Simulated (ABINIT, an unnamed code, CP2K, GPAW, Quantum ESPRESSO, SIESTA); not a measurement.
# Code comparison for ScAl₃ (Pm-3m, 4 atoms in the cell)

Self-consistent single point.

```
CELL_PARAMETERS angstrom
      3.99788     0.00000     0.00000
      0.00000     3.99788     0.00000
      0.00000     0.00000     3.99788
ATOMIC_POSITIONS crystal
  Sc 0.00000 0.00000 0.00000
  Al 0.50000 0.00000 0.50000
  Al 0.00000 0.50000 0.50000
  Al 0.50000 0.50000 0.00000
```

Shared settings, as the unnamed code writes them: kpoints.mp_grid.grid = 7 7 7; scf.occupations.method = fermi_dirac; scf.occupations.width = 0.0073 Ry. Potentials and cutoffs stand in the table.

```
code                                                                                                                                 model  pressure (GPa)       cutoff
----------------  ------------------------------------------------------------------------------------------------------------------------  --------------  -----------
ABINIT                                                                                                  LDA (PW92), PAW (JTH v2.0 LDA PAW)            2.55        30 Ha
Quantum ESPRESSO                                                                      LDA (PZ), PSlibrary ultrasoft (LDA) pseudopotentials            2.17        55 Ry
unnamed                                                                                        LDA (PW92), default PAW files made with PBE            2.53      default
GPAW                                                                         LDA (Perdew-Wang 92), GPAW PAW datasets LDA (gpaw-data 1.0.1)            2.75       850 eV
SIESTA            LDA PW92, numerical atomic orbitals DZP, PseudoDojo LDA standard norm-conserving potentials (rewritten from UPF to PSML)            1.46  grid 300 Ry
CP2K                                                   LDA (Pade form), GPW, DZVP-MOLOPT-PBE-GTH basis, GTH-PBE potentials (POTENTIAL_UZH)            6.05  grid 600 Ry
```

The spread over the programs that give each value: pressure within 4.59 GPa.

SIESTA and CP2K use small atom-centred bases, whose incompleteness enters pressures, forces and empty levels differently from a plane-wave cutoff. The unnamed code's pressure is given at a fixed set of plane waves, as the other plane-wave codes print theirs; with its correction for the finite basis it is 2.59 GPa. The same LDA comes in different parametrisations, which differ slightly. In the pressure, SIESTA (by 1.08) and CP2K (by 3.51) lie more than 1 GPa from the median of the plane-wave programs.

The starting cell comes from a database of computed structures (which also holds hypothetical and non-ambient phases and stackings), without a prior relaxation at this level. Its lattice was rescaled by a random factor within 2.5 % of one.

Left out of this page: Elk and FLEUR (not drawn, or without a comparable value).

Keys are those of the unnamed code.
